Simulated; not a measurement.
A self-consistent single point of CoIr (P1, 2 atoms in the cell) with the unnamed code.

Method: PBEsol, PAW files made with PBE (plane waves; the unnamed code).

```
CoIr
1.0
    2.67464     0.00000     0.00000
   -1.33732     2.31631     0.00000
    0.00000     0.00000     4.10252
Co Ir
1 1
Direct
  0.99412   0.00164   0.98829
  0.67255   0.33169   0.51171
```
Moments meant for the start (each program seeds them in its own way; μB, in the order of the atoms Co Ir): 3.0 0.0.

Reference input (self-consistent single point, DFT, LDA (PW92), plane waves, PAW files made with PBE): kpoints.mp_grid.grid = 9 9 5; hamiltonian.xc = lda; hamiltonian.pseudopotentials = {kind: paw} (an earlier, softer set of the program's PAW files); magnetization.spin_polarized = true; scf.occupations.method = gaussian; scf.occupations.width = 0.2 eV. This run's input differs from it in these lines:

Unnamed-code input:
```diff
@@ -11,3 +11,3 @@
 hamiltonian:
-  xc: lda
+  xc: pbesol
   pseudopotentials: { paw: { folder: ./paw }, kind: paw }
```

The program printed (abridged):

```
SCF iter   1: F=—  HF=-16893.315606 eV  |F-HF|=—  |Δ(HF+E_count)|=         —  Δρ=1.03e-1 (↑1.03e-1 ↓4.76e-2)  dr2=1.21e0  dr2_m=1.14e0  M=2.083 μB ∫|m|=2.162 μB  β_m=0.30  ethr=3.10e-3  ⟨swp⟩=4.5  Hψ=34530  notcnv=0
Mixer restart at iter 1: flushing history
all-band conjugate gradients solve this SCF's bands
preconditioner: auto → none
   [... lines left out ...]
SCF iter  14: F=—  HF=-16893.308683 eV  |F-HF|=—  |Δ(HF+E_count)|=   8.09e-9  Δρ=4.86e-6 (↑1.53e-6 ↓4.86e-6)  dr2=9.44e-9  dr2_m=7.58e-10  M=1.708 μB ∫|m|=1.817 μB  β_m=0.77  ethr=4.44e-10  ⟨swp⟩=1.9  Hψ=10584  notcnv=0  defer=266
SCF iter  15: F=-16893.308683 eV  HF=-16893.308683 eV  |F-HF|=1.41e-9  |Δ(HF+E_count)|=  1.35e-10  Δρ=2.29e-6 (↑3.33e-7 ↓2.29e-6)  dr2=1.59e-9  dr2_m=2.51e-10  M=1.708 μB ∫|m|=1.817 μB  ethr=2.78e-11  ⟨swp⟩=4.7  Hψ=29176  notcnv=0
SCF 1 converged in 15 iterations: F = -16893.308683 eV  dr2 = 1.59e-9
Magnetization: 1.7076 μB (17.8538 up, 16.1462 down)
Absolute magnetization: 1.8178 μB (∫|ρ↑−ρ↓|, with the PAW one-centre terms)
Spin contamination: 0.0539 ħ² per cell (⟨S²⟩ above its minimum at these occupations)
Per-site moments (μB) at R_I (Å): [(1.499896521854315, 1.0188944935443986), (0.24564608514786127, 1.0188944935443986)]
Free energy (F): -16893.308683 eV
Internal energy: -16893.251304 eV  (E = F + TS)
E sigma→0 (E₀):  -16893.279993 eV
Entropy (-TS):   -0.057379 eV (-28.690 meV/atom)
Fermi energy:    22.080267 eV
--- Forces (eV/Å), atoms counted from 1 ---
  atom   1  Co     0.18285870    -0.04064779     1.15918922
  atom   2  Ir    -0.18285857     0.04064745    -1.15918373
--- Stress (GPa, compression-positive) ---
       -5.416660      -0.507304       0.472881
       -0.507304      -5.654097      -0.121621
        0.472882      -0.121621      -1.035861
  P = ⅓ Tr σ = -4.0355 GPa (-40.355 kbar)
  The stress holds the Pulay correction. Without it, at fixed plane waves, as pw.x and ABINIT print it: P = -4.1428 GPa
```

The run converged in 15 iterations. Against the reference run the pressure goes from -11.64 to -4.04 GPa, the largest force goes from 1.050 to 1.174 eV/Å and the size of the net moment goes from 0.77 to 0.85 μB/atom.

The starting cell comes from a database of computed structures (which also holds hypothetical and non-ambient phases and stackings), without a prior relaxation at this level. Its atoms were displaced at random from the sites of space group no. 187. With one magnetic atom in the cell only a parallel order is possible. With a pressure of about -4 GPa the cell is away from its equilibrium volume at this level. Forces in this geometry exceed 1 eV/Å. The unnamed code's pressure includes its estimate of the finite-basis (Pulay) stress.

Cost on one core of a shared machine: roughly 50 s.
